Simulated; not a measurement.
Consider CdS in the wurtzite structure (space group P6_3mc, No. 186).

```xyz
4
Lattice="4.1962 0.0000 0.0000 -2.0981 3.6341 0.0000 0.0000 0.0000 6.8295" Properties=species:S:1:pos:R:3 pbc="T T T"
Cd     2.0981     1.2114     3.4132
Cd     0.0000     2.4227     6.8279
S      2.0981     1.2114     0.8416
S      0.0000     2.4227     4.2564
```

Cartesian axes are those of the cell as printed.

Computed with PBE/PAW, scalar-relativistic without spin-orbit coupling.

Strains are applied to the cell and any free atomic positions relax.

One change was made to it. Results:

| quantity | base | after |
|---|---|---|
| band gap | 1.11 eV | 1.06 eV |
| energy relative to the base (free energy F) | 0 meV/atom | +2.0 meV/atom |
| electron mass | 0.12 mₑ along c, 0.13 mₑ across (at Γ) | 0.12 mₑ along z, 0.13 mₑ across (at Γ) |

### Question
Which of these changes matches the shifts?
A) tensor shear ε_xz = +1.00 %
B) tensor shear ε_xz = +2.00 %
C) tensor shear ε_xz = +0.67 %

### Answer
B, tensor shear ε_xz = +2.00 %. For comparison, the energy relative to the base in the other runs: tensor shear ε_xz = +0.67 % gives +0.2 meV/atom; tensor shear ε_xz = +1.00 % gives +0.5 meV/atom.

Effective masses come from finite differences of ±0.01 Å⁻¹. No phonon test of stability was made.
